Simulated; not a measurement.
Here is the system:

```
CELL_PARAMETERS angstrom
      0.00000     3.54568     3.54568
      3.54568     0.00000     3.54568
      3.54568     3.54568     0.00000
ATOMIC_POSITIONS crystal
  Si 0.00000 0.00000 0.00000
  Ca 0.25000 0.25000 0.25000
  Ca 0.75000 0.75000 0.75000
```

No spin polarisation.

Method: Kohn–Sham DFT with the PBEsol functional, run with PAW and 420 eV plane waves, no SOC, earlier PAW set. Settings: 8×8×8 k-points, 0.05 eV Fermi–Dirac smearing.

Estimate the band gap.

0.47 eV.

Estimate the gap character.

Direct at X.

Predict the space group.

Fm-3m (No. 225).

What hole mass (degenerate bands at the X point on the [010] axis, taken along [100], so across the Γ–X line) does the calculation give?

0.30, 0.43 mₑ (at X).

Effective masses come from finite differences of ±0.01 Å⁻¹. Stability against distortions was not tested. The cell was made from Mg2Si by this change: Mg → Ca; the result is a model cell, its experimental status unchecked.
